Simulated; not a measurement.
Start of a relaxation of TiSe2 on GaS (TiSe2 octahedral (1T); with S of the lower layer towards Se of the upper; layers strained to one cell):

```yaml
crystal:
  lattice:
    - [3.59134, 0.00000, 0.00000]
    - [-1.79567, 3.11019, 0.00000]
    - [0.00000, 0.00000, 28.84000]
  atoms:
    - { symbol: S, position: [0.66667, 0.33333, 0.31207] }
    - { symbol: Ga, position: [0.33333, 0.66667, 0.34986] }
    - { symbol: Ga, position: [0.33333, 0.66667, 0.43516] }
    - { symbol: S, position: [0.66667, 0.33333, 0.47295] }
    - { symbol: Se, position: [0.00000, 0.00000, 0.58044] }
    - { symbol: Ti, position: [0.33333, 0.66667, 0.63419] }
    - { symbol: Se, position: [0.66667, 0.33333, 0.68793] }
```

Method: PBE (plane waves to 420 eV, PAW). Spin–orbit coupling is left out; the runs are not spin-polarised. Its k-point mesh 15×15×1, Fermi–Dirac width 0.05 eV. A dipole correction is on.

Without a dispersion term the force test is met over a range of spacings. Held fixed: the whole cell; free forces relaxed under 0.012 eV/Å.

Q: What does it relax into, and how much energy is released?

A: The energy falls by 0.042 eV, and the end has space group P3m1, which the start had and the run cannot lower; the largest move of an atom within the cell is 0.602 Å (Se5).

```yaml
crystal:
  lattice:
    - [3.59134, 0.00000, 0.00000]
    - [-1.79567, 3.11019, 0.00000]
    - [0.00000, 0.00000, 28.84000]
  atoms:
    - { symbol: S, position: [0.66667, 0.33333, 0.29647] }
    - { symbol: Ga, position: [0.33333, 0.66667, 0.33464] }
    - { symbol: Ga, position: [0.33333, 0.66667, 0.42029] }
    - { symbol: S, position: [0.66667, 0.33333, 0.45846] }
    - { symbol: Se, position: [0.00000, 0.00000, 0.60133] }
    - { symbol: Ti, position: [0.33333, 0.66667, 0.65424] }
    - { symbol: Se, position: [0.66667, 0.33333, 0.70718] }
```
